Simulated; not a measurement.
Pressure series in ZnSiP2

Start from ZnSiP2 in the chalcopyrite structure (space group I-42d, No. 122; a = 5.4185 Å, c = 10.5397 Å).

Cell and atoms are relaxed at each pressure.

Calculations: PBE (PAW; 420 eV plane waves; no spin-orbit coupling).

Candidates:
(a) pressure 30 GPa
(b) pressure 15 GPa
(c) pressure 4.5 GPa

Before the change:

- Band gap = 1.36 eV

Question: Order them by band gap, highest first.

Answer: (c) pressure 4.5 GPa (1.24 eV), (b) pressure 15 GPa (1.02 eV), (a) pressure 30 GPa (0.76 eV)

Load acts through the strain it causes; cell and atoms are relaxed under it. No phonon test of stability was made. No other phases were tried under pressure.
